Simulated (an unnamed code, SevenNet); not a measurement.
**How the equilibrium lattice constant a of TaGe2 (model structure, started from the AlB2 type, P6/mmm, No. 191, 3 atoms in the cell) moves with the method**

No measured value is used here.

Q: Put these levels in order of the equilibrium lattice constant a that they give for TaGe2 (model structure, started from the AlB2 type, P6/mmm, No. 191, 3 atoms in the cell), smallest first: LDA (unnamed code), PBE (unnamed code), SevenNet-0, SevenNet-l3i5.

A: LDA (4.582 Å), PBE (4.682 Å), SevenNet-0 (4.746 Å), SevenNet-l3i5 (4.813 Å)

Density-functional levels without +SOC have no spin–orbit coupling. At all four levels the cell shrank by over 20 % in volume from its start, as c fell from 4.83 Å to 2.6–2.7 Å, so the relaxed structure is far flatter than the AlB2-type start. The unnamed code's density-functional and Hartree–Fock values are scalar-relativistic unless marked +SOC, with PAW data made under PBE.

Machine-learned potentials (SevenNet-0, SevenNet-l3i5) are trained on DFT data: a solid inside that data is no test of them.

A model structure was made by putting elements into a prototype or built by hand; it is no filed structure, need not be a known phase, and can be a saddle point held by its symmetry.
